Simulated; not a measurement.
Base system: GaAs in the zinc blende structure (space group F-43m, No. 216; a = 5.603 Å). Axes: x, y, z lie along the cube axes.

Level of theory: LDA (plane waves to 420 eV, PAW, no spin-orbit coupling).

Strains are applied to the cell and any free atomic positions relax.

One change was made to it. Results:

| quantity | base | after |
|---|---|---|
| pressure (mean of the normal stresses, compression positive) | 0.01 GPa | 2.42 GPa |
| shortest interatomic distance | 4.585 bohr | 4.539 bohr |
| band gap | 0.49 eV | 0.60 eV |

Problem. Which of these changes matches the shifts?
A) uniaxial strain ε_zz = −1.50 %
B) uniaxial strain ε_zz = −2.00 %
C) uniaxial strain ε_zz = +2.00 %
D) uniaxial strain ε_zz = −3.00 %

Solution. D, uniaxial strain ε_zz = −3.00 %. For comparison, the pressure in the other runs: uniaxial strain ε_zz = −1.50 % gives 1.17 GPa; uniaxial strain ε_zz = −2.00 % gives 1.58 GPa; uniaxial strain ε_zz = +2.00 % gives -1.40 GPa.

No phonon test of stability was made.

The program is a first-principles code.
